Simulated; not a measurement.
```yaml
crystal:
  lattice:
    - [4.42655, 0.00000, 0.00000]
    - [-2.21327, 3.83350, 0.00000]
    - [0.00000, 0.00000, 28.92695]
  atoms:
    - { symbol: Hg, position: [0.00000, 0.00000, 0.00006] }
    - { symbol: Se, position: [0.00000, 0.00000, 0.09399] }
    - { symbol: Hg, position: [0.33333, 0.66667, 0.12519] }
    - { symbol: Se, position: [0.33333, 0.66667, 0.21888] }
    - { symbol: Hg, position: [0.66667, 0.33333, 0.25009] }
    - { symbol: Se, position: [0.66667, 0.33333, 0.34382] }
    - { symbol: Hg, position: [0.00000, 0.00000, 0.37502] }
    - { symbol: Se, position: [0.00000, 0.00000, 0.46876] }
    - { symbol: Hg, position: [0.33333, 0.66667, 0.49996] }
    - { symbol: Se, position: [0.33333, 0.66667, 0.59369] }
    - { symbol: Hg, position: [0.66667, 0.33333, 0.62489] }
    - { symbol: Se, position: [0.66667, 0.33333, 0.71863] }
    - { symbol: Hg, position: [0.00000, 0.00000, 0.74983] }
    - { symbol: Se, position: [0.00000, 0.00000, 0.84356] }
    - { symbol: Hg, position: [0.33333, 0.66667, 0.87482] }
    - { symbol: Se, position: [0.33333, 0.66667, 0.96879] }
```

Calculation: PBE (plane waves to 420 eV, PAW). Scalar-relativistic, without spin–orbit coupling; with elements this heavy it can move edges by tenths of an eV. Its k-point mesh 12×12×2, Fermi–Dirac width 0.01 eV.

This stack holds a planar fault. Which, and at what energy?

1 × intrinsic fault in 3C of HgSe, layers hcccccch; about 22 mJ/m² each.
